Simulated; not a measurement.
The reference is MgSe in the rock salt structure (space group Fm-3m, No. 225; a = 5.5083 Å). Axes: x, y, z lie along the cube axes.

Computed with PBE, PAW, 420 eV (no spin-orbit coupling), earlier PAW set.

Strains are applied to the cell and any free atomic positions relax; under biaxial strain the out-of-plane vector relaxes too; under stress the whole cell relaxes.

One change was made to it. Results:

The electron mass changes from 0.48 mₑ along k, 0.24 mₑ across (at X) to 0.47 mₑ along k, 0.24 mₑ across (at T); the band gap decreases by 0.065 eV (1.77 eV → 1.71 eV); the energy rises by 0.8 meV/atom.

Task: What was done to the base?
A) isotropic strain +2.22 %
B) biaxial strain +0.69 %, plane normal [110], relaxed out of plane
C) uniaxial stress, 5 GPa compression along z
D) uniaxial strain ε_yy = +5.98 %

Result: B, biaxial strain +0.69 %, plane normal [110], relaxed out of plane. For comparison, the band gap in the other runs: uniaxial stress, 5 GPa compression along z gives 1.60 eV; isotropic strain +2.22 % gives 1.66 eV; uniaxial strain ε_yy = +5.98 % gives 1.46 eV.

A biaxial case was relaxed in a doubled cell and then solved in the primitive one. Effective masses come from finite differences of ±0.01 Å⁻¹. Along k means along the line from Γ to the band edge. Beyond what the load breaks, stability against distortions was not tested.
